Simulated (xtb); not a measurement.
xtb 6.7.1, GFN2-xTB: Ba(acac)(hfac)(OH2)2, 35 atoms. The geometry is a generated start, not checked to be a minimum at this level.

- run flags = --grad
- method = GFN2-xTB
- --acc = 1 (default)
- --etemp (K) = 300 (default)
- basis functions = 110
- valence electrons = 132

One run each on 1 thread. Values of broydamp tried: 0.02, 0.05, 0.1, 0.2, 0.4 (default), 0.6, 0.8, 1.

Q: Which value of broydamp needs the fewest SCC iterations, and what happens away from it?

A: Fewest SCC iterations, within one of each other: 0.2 with 16, 0.4 (default) with 15, 0.6 with 16. The count rises to 24 at 0.02. All converge to one solution.

```tsv
broydamp	SCC iterations	end
0.02	24	same solution
0.05	21	same solution
0.1	19	same solution
0.2	16	same solution
0.4 (default)	15	same solution
0.6	16	same solution
0.8	17	same solution
1	20	same solution
```
